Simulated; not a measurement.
Start from Bi in the A7 type structure (space group R-3m, No. 166; a = 4.533 Å, c = 11.654 Å (hexagonal axes)).

Method: PBE-D3(BJ), no SOC.

For the base:

| Quantity | Result |
|---|---|
| Shortest interatomic distance | 3.091 Å |
| Space group | R-3m (No. 166) |

It is then changed as follows: the atoms are rearranged into the hypothetical starting cell below (C2/m), which breaks up the A7 bilayers, and relaxed.

Starting cell:

```xyz
2
Lattice="-2.3420 0.0000 -2.2666 -2.3420 0.0000 2.2666 -0.2967 6.5117 0.0000" Properties=species:S:1:pos:R:3 pbc="T T T"
Bi    -2.2923     1.5445     0.0000
Bi    -2.6884     4.9672     0.0000
```

### Question
Predict the new shortest interatomic distance.

### Answer
The shortest interatomic distance grows by 0.141 Å (3.091 Å → 3.232 Å).

### Question
How does this affect the energy relative to the base?

### Answer
The energy grows by 0.02 eV/atom (to 0.01 eV only: unlike meshes or grids).

### Question
What happens to the space group?

### Answer
The space group changes from R-3m (No. 166) to Cmcm (No. 63).

No phonon test of stability was made.
